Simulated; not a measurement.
# A self-consistent single point of the (110) slab of GaAs (cut from a parent of space group no. 216; 16 atoms in the cell) with the unnamed code

Computed with LDA (PW92), PAW files made with PBE (plane waves; the unnamed code).

This input was run:

Unnamed-code input:
```yaml
# GaAs
crystal:
  lattice:
    - [5.66392700, 0.00000000, 0.00000000]
    - [0.00000000, 8.01000300, 0.00000000]
    - [0.00000000, 0.00000000, 16.09900000]
  atoms:
    - { symbol: Ga, position: [0.00000000, 0.62500000, 0.43685900] }
    - { symbol: Ga, position: [0.50000000, 0.37500000, 0.31057800] }
    - { symbol: Ga, position: [0.50000000, 0.87500000, 0.31057800] }
    - { symbol: Ga, position: [0.00000000, 0.12500000, 0.43685900] }
    - { symbol: Ga, position: [0.00000000, 0.12500000, 0.68942200] }
    - { symbol: Ga, position: [0.50000000, 0.87500000, 0.56314100] }
    - { symbol: Ga, position: [0.50000000, 0.37500000, 0.56314100] }
    - { symbol: Ga, position: [0.00000000, 0.62500000, 0.68942200] }
    - { symbol: As, position: [0.25000000, 0.62500000, 0.31057800] }
    - { symbol: As, position: [0.75000000, 0.87500000, 0.43685900] }
    - { symbol: As, position: [0.75000000, 0.37500000, 0.43685900] }
    - { symbol: As, position: [0.25000000, 0.12500000, 0.31057800] }
    - { symbol: As, position: [0.25000000, 0.12500000, 0.56314100] }
    - { symbol: As, position: [0.75000000, 0.37500000, 0.68942200] }
    - { symbol: As, position: [0.75000000, 0.87500000, 0.68942200] }
    - { symbol: As, position: [0.25000000, 0.62500000, 0.56314100] }
kpoints:
  mp_grid: { grid: [4, 3, 1] }
hamiltonian:
  xc: lda
  pseudopotentials: { paw: { folder: ./paw }, kind: paw }
scf:
  occupations: { method: fermi_dirac, width: 0.05 }
output:
  forces: true
  eigenvalues: true
  stress: true
```

Output, abridged:

```
WARN basis.ecutwfc = 420 eV, the default
WARN dft: RAYON_NUM_THREADS=1 ignored (pool sized by the plan → 1); use --threads N
Pseudopotentials: kind: paw
Pseudopotential: Ga, paw, valence charge 13
Pseudopotential: As, paw, valence charge 15
Crystal: 16 atoms, lattice volume = 730.381 Å³
Basis set: ecut = 420 eV, 14321 PW (Γ)
Bands: 135, of which v1, the nominal top of the filled ones, is band 112 counted from 1 (111 counted from 0)
Symmetry: 8 space group operations
Space group: Pmn21 (ITA 31), of the structure as read, at distance tolerance 9.0e-5 Å
k-points: 6 of 12 (time reversal used)
PAW frozen core: Ga, regenerated for the run's functional, and the local potential with it
PAW frozen core: As, regenerated for the run's functional, and the local potential with it
Initial density: superposition of atomic densities (neutral atoms: chi_scale 0, normalization atom)
Initial wavefunctions: pseudopotential atomic-orbital guess
Eigensolver: davidson
Functional: x = slater, c = lda
SCF iter   1: F=—  HF=-67845.999359 eV  |F-HF|=—  |Δ(HF+E_count)|=         —  Δρ=2.71e-2  dr2=9.61e0  ethr=3.10e-3  ⟨swp⟩=5.5  Hψ=3011  notcnv=0  defer=30
all-band conjugate gradients solve this SCF's bands
preconditioner: auto → Resta (q_TF=auto, 2.240 Å⁻¹)
SCF iter   2: F=—  HF=-67843.579915 eV  |F-HF|=—  |Δ(HF+E_count)|=    2.42e0  Δρ=1.26e-2  dr2=1.06e0  ethr=3.10e-3  ⟨swp⟩=4.0  Hψ=1489  notcnv=0  defer=78
SCF iter   3: F=—  HF=-67843.365233 eV  |F-HF|=—  |Δ(HF+E_count)|=   2.15e-1  Δρ=5.27e-3  dr2=2.63e-1  ethr=4.73e-4  ⟨swp⟩=3.0  Hψ=1207  notcnv=0  defer=78
SCF iter   4: F=—  HF=-67843.321329 eV  |F-HF|=—  |Δ(HF+E_count)|=   4.39e-2  Δρ=1.71e-3  dr2=5.23e-2  ethr=1.18e-4  ⟨swp⟩=3.0  Hψ=1274  notcnv=0  defer=78
SCF iter   5: F=—  HF=-67843.314029 eV  |F-HF|=—  |Δ(HF+E_count)|=   7.30e-3  Δρ=6.38e-4  dr2=6.55e-3  ethr=2.34e-5  ⟨swp⟩=3.5  Hψ=1488  notcnv=0  defer=74
SCF iter   6: F=—  HF=-67843.312964 eV  |F-HF|=—  |Δ(HF+E_count)|=   1.07e-3  Δρ=1.87e-4  dr2=2.10e-4  ethr=2.92e-6  ⟨swp⟩=2.0  Hψ=1130  notcnv=0  defer=74
SCF iter   7: F=—  HF=-67843.313040 eV  |F-HF|=—  |Δ(HF+E_count)|=   7.61e-5  Δρ=8.23e-5  dr2=4.36e-5  ethr=9.39e-8  ⟨swp⟩=2.0  Hψ=1286  notcnv=0  defer=74
SCF iter   8: F=—  HF=-67843.313155 eV  |F-HF|=—  |Δ(HF+E_count)|=   1.15e-4  Δρ=2.72e-5  dr2=4.04e-6  ethr=1.94e-8  ⟨swp⟩=2.0  Hψ=1320  notcnv=0  defer=74
SCF iter   9: F=—  HF=-67843.313156 eV  |F-HF|=—  |Δ(HF+E_count)|=   1.32e-6  Δρ=4.28e-6  dr2=1.58e-7  ethr=1.81e-9  ⟨swp⟩=2.0  Hψ=1288  notcnv=0  defer=74
SCF iter  10: F=-67843.313156 eV  HF=-67843.313156 eV  |F-HF|=3.23e-8  |Δ(HF+E_count)|=   2.35e-8  Δρ=1.55e-6  dr2=1.86e-8  ethr=4.46e-11  ⟨swp⟩=13.3  Hψ=3920  notcnv=0
SCF 1 converged in 10 iterations: F = -67843.313156 eV  dr2 = 1.86e-8
SCF converged after 10 iterations
Free energy (F): -67843.313156 eV
Harris-Foulkes:  -67843.313156 eV  (|F-HF|=3.23e-8)
Internal energy: -67843.311263 eV  (E = F + TS)
E sigma→0 (E₀):  -67843.312209 eV
Entropy (-TS):   -0.001894 eV (-0.118 meV/atom)
Fermi energy:    1.409450 eV
--- Per-component energies (eV) ---
  E_band       = -4030.734513
  E_kinetic    = 1668.661685
  E_local      = -98937.612929  (includes V_loc(G=0)·N_el)
  E_nonlocal   = -3862.062929
  E_hartree    = 51160.391049
  E_xc         = -1058.663820
  E_vxc        = -1032.690472  (∫ρ·V_xc dr)
  E_paw        = -30761.193141  (= ΣΔE_a)
  E_vpaw       = -4187.793328  (= ΣTr[D̂ρ^β])
  E_aug_tail   = -0.001928  (compensation charges beyond the density's cutoff)
  E_ewald      = 13916.741068
  E_core_change = 30.429683  (= ΣΔE_core)
  E_smearing   = -0.001894  (= −TS)
  E_closure    = -0.000000  (closes the sum)
  Σ components = -67843.313156   (vs F -67843.313156, Δ=0.00e0)
--- Forces (eV/Å), atoms counted from 1 ---
  atom   1  Ga     0.17267837     0.00000000    -0.00511074
  atom   2  Ga    -0.81262350    -0.00000000     1.38891041
  atom   3  Ga    -0.81262350    -0.00000000     1.38891041
  atom   4  Ga     0.17267837     0.00000000    -0.00511074
  atom   5  Ga    -0.81262350     0.00000000    -1.38891041
  atom   6  Ga     0.17267837     0.00000000     0.00511074
  atom   7  Ga     0.17267837     0.00000000     0.00511074
  atom   8  Ga    -0.81262350     0.00000000    -1.38891041
  atom   9  As     0.16534547     0.00000000    -0.77085543
  atom  10  As     0.47459691     0.00000000    -0.51808509
  atom  11  As     0.47459691     0.00000000    -0.51808509
  atom  12  As     0.16534547     0.00000000    -0.77085543
  atom  13  As     0.47459691    -0.00000000     0.51808509
  atom  14  As     0.16534547     0.00000000     0.77085543
  atom  15  As     0.16534547     0.00000000     0.77085543
  atom  16  As     0.47459691     0.00000000     0.51808509
  max |Σ_I F_I| component: 1.10e-5 eV/Å
--- Stress (GPa, compression-positive) ---
       -2.101125       0.000000       0.000000
        0.000000      -1.893648      -0.000000
        0.000000      -0.000000      -1.187219
  P = ⅓ Tr σ = -1.7273 GPa (-17.273 kbar)
  The stress holds the Pulay correction. Without it, at fixed plane waves, as pw.x and ABINIT print it: P = -1.7396 GPa
--- Band table (eV; the first three rows and the last of 6) ---
  k-point 0: bands = ["-34.1064", "-34.1057", "-34.1055", "-34.1055", "-34.0991", "-34.0987", "-34.0987", "-34.0986", "-34.0953", "-34.0953", "-34.0951", "-34.0949", "-34.0860", "-34.0860", "-34.0859", "-34.0854", "-34.0816", "-34.0813", "-34.0807", [...]
  k-point 1: bands = ["-34.1062", "-34.1058", "-34.1056", "-34.1055", "-34.0990", "-34.0989", "-34.0986", "-34.0986", "-34.0953", "-34.0952", "-34.0952", "-34.0950", "-34.0860", "-34.0859", "-34.0858", "-34.0855", "-34.0814", "-34.0812", "-34.0809", [...]
  k-point 2: bands = ["-34.1063", "-34.1058", "-34.1055", "-34.1055", "-34.0990", "-34.0987", "-34.0987", "-34.0986", "-34.0953", "-34.0953", "-34.0951", "-34.0950", "-34.0860", "-34.0860", "-34.0858", "-34.0854", "-34.0815", "-34.0814", "-34.0806", [...]
  k-point 5: bands = ["-34.1059", "-34.1059", "-34.1057", "-34.1057", "-34.0988", "-34.0988", "-34.0987", "-34.0987", "-34.0953", "-34.0953", "-34.0951", "-34.0951", "-34.0859", "-34.0859", "-34.0857", "-34.0857", "-34.0813", "-34.0813", "-34.0808", [...]
```

The run converged in 10 iterations.

The starting cell comes from a database of computed structures (which also holds hypothetical and non-ambient phases and stackings), without a prior relaxation at this level. The slab is cut from that crystal, and its faces are unrelaxed. Its lattice was rescaled in the plane by a random factor within 2.5 % of one. Spin polarisation is off, though cut faces can carry moments; a gap of a slab can lie between surface states. Forces in this geometry exceed 1 eV/Å.

Cost on one core of a shared machine: roughly 40 s.
